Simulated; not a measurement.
The starting structures come from a database of crystals and need not be the phases stable at ambient conditions.

By PBEsol, the system below comes out a metal.

Crystal: Cr₂C (P-3m1, not sure to be the ambient phase, 3 atoms a cell, 9.7 Å³ an atom, -5 GPa at this level, run without spin polarization, so magnetic order was not tried); planes in its conventional cell.

These are PBEsol (plane waves, PAW) values and carry that method's errors.

G/A = (e²/h) × open channels of both spins per area, as a mean over 0.1 eV about the Fermi level, without spin-orbit coupling, for the cells as given.

| plane | area (Å²) | G/A (10¹⁵ S/m²) |
|---|---|---|
| (001) | 6.9 | 1.3 |
| (110) | 20.6 | ? |
| (100) | 11.9 | ? |

Question: Complete the blanks.

Answer: 
- (110), G/A (10¹⁵ S/m²): 1.0
- (100), G/A (10¹⁵ S/m²): 1.0
